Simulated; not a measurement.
## TiAl (1 0 1) on corundum In2O3 (0 0 1) (film strained to the substrate, faces as cut)

A periodic stack without vacuum, TiAl (1 0 1) on corundum In2O3 (0 0 1) (film strained to the substrate, faces as cut): substrate slab In12O18, film Ti8Al8, surface cells [[0, 1], [-1, 0]] and [[2, 0], [1, 1]], film strained by -2.5 and -1.3 %, faces In/In and AlTi/AlTi as cut (like faces can put a slab off its formula).

The start was prepared with a machine-learned potential, and the result is one local minimum, with the in-plane cell held and forces under 0.04 eV/Å; the film can end far from its bulk form.

Method: PBE (plane waves to 420 eV, PAW). Scalar-relativistic, without spin–orbit coupling; the runs are not spin-polarised; PBE gaps are too small against experiment. Its k-point mesh 6×6×1, Fermi–Dirac width 0.05 eV.

The interface area is 26.9 Å², the period comes out as 25.28 Å and the gaps between the outermost planes at the two interfaces is 1.38 and 1.39 Å. The In–Ti contacts across the interfaces within 1.22 times the sum of covalent radii is 10, mean 3.20 Å and the O–Ti contacts across the interfaces within 1.22 times the sum of covalent radii comes out as 4, mean 1.96 Å. The Al–In contacts across the interfaces within 1.22 times the sum of covalent radii is 2, mean 2.62 Å.

```yaml
crystal:
  lattice:
    - [5.57559, 0.00051, 0.03886]
    - [2.78801, 4.82798, -0.07804]
    - [-0.75865, -2.91774, 25.33967]
  atoms:
    - { symbol: In, position: [0.72512, 0.65640, 0.11130] }
    - { symbol: In, position: [0.04926, 0.00874, 0.13090] }
    - { symbol: In, position: [0.43077, 0.28029, 0.04134] }
    - { symbol: In, position: [0.37244, 0.39522, 0.20520] }
    - { symbol: O, position: [0.02090, 0.39830, 0.16839] }
    - { symbol: O, position: [0.76242, 0.27336, 0.07995] }
    - { symbol: O, position: [0.71245, 0.99365, 0.16918] }
    - { symbol: O, position: [0.02773, 0.67421, 0.06185] }
    - { symbol: O, position: [0.39865, 0.71367, 0.16867] }
    - { symbol: O, position: [0.39491, 0.91106, 0.06017] }
    - { symbol: In, position: [0.01542, 0.13192, 0.30207] }
    - { symbol: In, position: [0.34028, 0.48610, 0.33079] }
    - { symbol: In, position: [0.69944, 0.75029, 0.23393] }
    - { symbol: In, position: [0.65614, 0.86775, 0.39892] }
    - { symbol: O, position: [0.29492, 0.88150, 0.36502] }
    - { symbol: O, position: [0.06064, 0.73656, 0.26786] }
    - { symbol: O, position: [0.99689, 0.47362, 0.36487] }
    - { symbol: O, position: [0.35878, 0.14442, 0.26798] }
    - { symbol: O, position: [0.70206, 0.17891, 0.36630] }
    - { symbol: O, position: [0.65360, 0.43915, 0.26657] }
    - { symbol: In, position: [0.30577, 0.61001, 0.50202] }
    - { symbol: In, position: [0.62948, 0.96254, 0.52156] }
    - { symbol: In, position: [0.98295, 0.22309, 0.42767] }
    - { symbol: In, position: [0.92335, 0.33974, 0.59176] }
    - { symbol: O, position: [0.59211, 0.34556, 0.55305] }
    - { symbol: O, position: [0.33432, 0.22038, 0.46446] }
    - { symbol: O, position: [0.32642, 0.94519, 0.57106] }
    - { symbol: O, position: [0.64280, 0.62481, 0.46371] }
    - { symbol: O, position: [0.95848, 0.70842, 0.57283] }
    - { symbol: O, position: [0.95651, 0.90490, 0.46427] }
    - { symbol: Ti, position: [0.88918, 0.85795, 0.64737] }
    - { symbol: Ti, position: [0.36259, 0.89263, 0.64637] }
    - { symbol: Al, position: [0.84038, 0.44843, 0.69495] }
    - { symbol: Al, position: [0.35505, 0.43377, 0.68861] }
    - { symbol: Ti, position: [0.05715, 0.54459, 0.78658] }
    - { symbol: Ti, position: [0.55588, 0.54419, 0.78743] }
    - { symbol: Al, position: [0.07357, 0.00304, 0.74858] }
    - { symbol: Al, position: [0.56615, 0.01360, 0.74883] }
    - { symbol: Ti, position: [0.28871, 0.08717, 0.84655] }
    - { symbol: Ti, position: [0.79004, 0.08745, 0.84562] }
    - { symbol: Al, position: [0.27296, 0.62722, 0.88440] }
    - { symbol: Al, position: [0.78048, 0.61644, 0.88418] }
    - { symbol: Ti, position: [0.46175, 0.76487, 0.98551] }
    - { symbol: Ti, position: [0.98932, 0.72770, 0.98654] }
    - { symbol: Al, position: [0.50778, 0.17951, 0.93810] }
    - { symbol: Al, position: [0.99364, 0.19162, 0.94432] }
```
